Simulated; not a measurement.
Consider Ge2Sb2Te5 in the Kooi stacking (layers Te-Sb-Te-Ge-Te-Ge-Te-Sb-Te; space group P-3m1, No. 164; a = 4.293 Å, c = 17.634 Å). Axes: x lies along a and z along c of the hexagonal cell.

(Cell as relaxed with PBE.)

Levels (PAW): PBE (420 eV, scalar-relativistic without spin-orbit coupling); PBEsol (420 eV, without spin-orbit coupling).

Each level relaxes its own structure.

```
base                        PBE      PBEsol
-------------------  ----------  ----------
volume per atom        31.28 Å³    28.95 Å³
lattice parameter a  8.113 bohr  7.981 bohr
band gap                0.53 eV     0.14 eV
```

The change: biaxial strain −0.89 %, plane normal [001], relaxed out of plane (Cartesian); in-plane vectors clamped, the third vector and the atoms free.

```tsv
quantity	PBE	PBEsol
volume per atom	31.05 Å³	28.68 Å³
valence-band top at Γ (three highest levels, from the VBM)	0.00, -0.62, -0.83 eV	0.00, -0.88, -1.13 eV
smallest direct gap	0.63 eV	0.13 eV
mean in-plane stress (compression positive)	+0.7 GPa	+0.8 GPa
```

PBE's volume per atom lies 2.37 Å³ above PBEsol's (8.3 %); PBE's smallest direct gap lies 0.492 eV above PBEsol's. Neither level is exact; PBEsol is the comparison here, not a measurement.

With Sb and Te present, leaving out spin-orbit coupling can change the band edges. Whether these cells are dynamically stable was not tested. The zero or small gap of Ge2Sb2Te5 can change with the level of theory.
